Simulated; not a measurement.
Results of PBE0-D3(BJ) (plane waves, PAW) for fluorite HgF2.

Run with plane-wave cutoff 460 eV, 8×8×8 k mesh, Fermi–Dirac smearing 0.01 eV, scalar-relativistic PAW data made under PBE.

Computed at the level's own relaxed cell.

### Question
Estimate the pressure derivative B′ of the bulk modulus, bulk modulus, band gap and equilibrium lattice constant a that the calculation returns.

### Answer

pressure derivative B′ of the bulk modulus: 4.8
bulk modulus: 106 GPa
band gap: 3.64 eV (on the SCF k mesh)
equilibrium lattice constant a: 5.527 Å

Spin–orbit coupling is not included.

Computing time: around 13 core-minutes (rough).
